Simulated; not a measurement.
```xyz
15
Lattice="3.1594 0.0000 0.0000 -1.5797 2.7361 0.0000 0.0000 0.0000 46.1000" Properties=species:S:1:pos:R:3 pbc="T T T"
S      1.5797     0.9120     9.3274
W      0.0000     1.8241    10.9032
S      1.5797     0.9120    12.4770
S      0.0000     1.8241    15.4061
W      1.5797     0.9120    16.9791
S      0.0000     1.8241    18.5521
S      1.5797     0.9120    21.4770
W      0.0000     1.8241    23.0498
S      1.5797     0.9120    24.6227
S      0.0000     1.8241    27.5482
W      1.5797     0.9120    29.1211
S      0.0000     1.8241    30.6942
S      1.5797     0.9120    33.6229
W      0.0000     1.8241    35.1967
S      1.5797     0.9120    36.7725
```

All values below come from PBE+D3(BJ) (plane waves to 420 eV, PAW). Spin–orbit coupling is left out; with elements this heavy it can move edges by tenths of an eV. Its k-point mesh 12×12×1, Fermi–Dirac width 0.01 eV. A dipole correction is on.

**Question.** Name the layers and their stacking, and give its gap.

**Answer.** 5 layers of WS2, started at antiparallel, no shift (WS2 trigonal-prismatic (1H); facing atoms over hollows or bridges).
step of the vacuum level across the stack (top less bottom): 0.00 eV
PBE gap over the mesh and listed points off it: 0.99 eV, indirect (lowest direct gap 1.82 eV)
valence and conduction edges under the vacuum level of the lower face: 5.06 and 4.07 eV
